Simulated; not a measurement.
Adsorption energy and surface dipole of N on the 1x1 (111) surface of ScAl3 (cut with top plane 3 Al + Sc), one in a 1x1 cell, started at the site 'hollow Al-Al-Sc over Al at depth 4.9 Å', worked from the runs' numbers; total energies count from the potentials' own zero.

Host crystal: ScAl3, a metal or without a clear band gap (PBE).

Computed with PBE (plane waves to 420 eV, PAW).

Slab: 17 atoms, 7.4 Å thick at the start under the adsorbate (thin: gaps and levels are the slab's own); k 6x6x1, smearing 0.1 eV, dipole-corrected; 8 atoms held, the rest relaxed; held to the start's symmetry, so lower structures may exist; no spin, no spin-orbit, no U, no dispersion correction. At the end it is bonded to 2 Al + Sc. In PBE this state lies 0.05 eV over the lowest of the starts that converged ('hollow Al-Al-Sc over Al at depth 2.5 Å').

| quantity | value |
|---|---|
| slab with the adsorbate | -15381.031 eV |
| clean slab, same cell and mesh | -14996.012 eV |
| reference, ½ N2(g) | -384.013 eV |
| area of the cell | 29.20 Å² |
| change of the step from the bottom to the top vacuum level | 0.522 eV |

### Question
What is the adsorption energy against this reference?

### Answer
E(slab + adsorbate) − E(slab) − E(reference) = -1.01 eV, so in this state the adsorbate is more stable than in the reference, at a coverage of 3.42 a nm².

### Question
What dipole does adsorption add to the slab along the outward normal (Helmholtz relation, ε₀ = 0.005526 e/(V·Å))?

### Answer
p = −ε₀·A·ΔV = -0.084 e·Å = -0.40 D; its negative end points to the vacuum, which raises the vacuum level.
